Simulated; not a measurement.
A geometry from early in the relaxation of H on the unreconstructed (100) surface of rock-salt YN (top plane N + Y), one in a 2x2 cell, started at the site 'top N'.

```
CELL_PARAMETERS angstrom
      6.93821     0.00000     0.00000
      0.00000     6.93821     0.00000
      0.00000     0.00000    26.50000
ATOMIC_POSITIONS crystal
  N  0.00000 0.00000 0.36517
  N  0.00000 0.50000 0.36517
  N  0.50000 0.00000 0.36517
  N  0.50000 0.50000 0.36517
  Y  0.25000 0.25000 0.36358
  Y  0.25000 0.75000 0.36358
  Y  0.75000 0.25000 0.36358
  Y  0.75000 0.75000 0.36358
  N  0.25000 0.25000 0.45255
  N  0.25000 0.75000 0.45255
  N  0.75000 0.25000 0.45255
  N  0.75000 0.75000 0.45255
  Y  0.00000 0.00000 0.45359
  Y  0.00000 0.50000 0.45359
  Y  0.50000 0.00000 0.45359
  Y  0.50000 0.50000 0.45359
  N  0.00050 0.00050 0.54816
  N  0.00050 0.49950 0.54816
  N  0.49950 0.00050 0.54816
  N  0.49950 0.49950 0.54816
  Y  0.25000 0.25000 0.54548
  Y  0.25000 0.75000 0.54566
  Y  0.75000 0.25000 0.54566
  Y  0.75000 0.75000 0.54327
  N  0.25000 0.25000 0.63740
  N  0.25000 0.75000 0.63566
  N  0.75000 0.25000 0.63566
  N  0.75000 0.75000 0.63292
  Y  0.99175 0.99175 0.63490
  Y  0.99175 0.50825 0.63490
  Y  0.50825 0.99175 0.63490
  Y  0.50825 0.50825 0.63490
  H  0.25000 0.25000 0.67682
```

Set-up: 33 atoms, 7.2 Å thick at the start under the adsorbate (thin: gaps and levels are the slab's own); mesh 3x3x1; 0.01 eV smearing; dipole correction on; one frame; symmetry of the start imposed; spin-polarised, no spin-orbit, no U, no dispersion correction. The starting moment vanished.

Question: Which of the free atoms feel forces over three tenths of the largest in PBE, and what are they? Held atoms (counted from 1): 1, 2, 3, 4, 5, 6, 7, 8, 9, 10, 11, 12, 13, 14, 15, 16.

Answer: 

```tsv
atom	Fx (eV/Å)	Fy	Fz
N28	0.00	0.00	0.34
N25	0.00	0.00	0.33
Y29	0.18	0.18	-0.13
Y30	0.18	-0.18	-0.13
Y31	-0.18	0.18	-0.13
Y32	-0.18	-0.18	-0.13
Y21	0.00	0.00	-0.16
Y22	0.00	0.00	-0.11
Y23	0.00	0.00	-0.11
```
